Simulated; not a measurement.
All numbers come from PBE-D3(BJ), no spin-orbit coupling.

One of the cells below gave these results:

Pressure (mean of the normal stresses, compression positive): 3.0 GPa
Band gap: zero

Cell A:

```yaml
crystal:
  lattice:
    - [3.23498, 0.00000, 0.00000]
    - [1.61749, 4.95890, 0.00000]
    - [0.00000, 0.00000, 4.27391]
  atoms:
    - { symbol: P, position: [0.89136, 0.21727, 0.07422] }
    - { symbol: P, position: [0.10864, 0.78273, 0.92578] }
    - { symbol: P, position: [0.39136, 0.21727, 0.42578] }
    - { symbol: P, position: [0.60864, 0.78273, 0.57422] }
```

Cell B:

```yaml
crystal:
  lattice:
    - [3.33865, 0.00000, 0.00000]
    - [1.66932, 5.11781, 0.00000]
    - [0.00000, 0.00000, 4.13663]
  atoms:
    - { symbol: P, position: [0.89386, 0.21228, 0.07096] }
    - { symbol: P, position: [0.10614, 0.78772, 0.92904] }
    - { symbol: P, position: [0.39386, 0.21228, 0.42904] }
    - { symbol: P, position: [0.60614, 0.78772, 0.57096] }
```

Cell C:

```yaml
crystal:
  lattice:
    - [3.20707, 0.00000, 0.00000]
    - [1.60353, 4.91611, 0.00000]
    - [0.00000, 0.00000, 4.30721]
  atoms:
    - { symbol: P, position: [0.89067, 0.21866, 0.07485] }
    - { symbol: P, position: [0.10933, 0.78134, 0.92515] }
    - { symbol: P, position: [0.39067, 0.21866, 0.42515] }
    - { symbol: P, position: [0.60933, 0.78134, 0.57485] }
```

Question: Which cell is it?

Answer: Cell C, which is P (space group Cmce, No. 64; layered, stacked along the Cartesian y axis; relaxed with 0.1 eV smearing) after the change biaxial strain −3.48 %, plane normal [001]. The others: cell A has pressure 2.2 GPa and band gap zero; cell B has pressure -0.4 GPa and band gap zero.

Whether these cells are dynamically stable was not tested. A zero or small gap of P can be the functional's error rather than a property of the material.
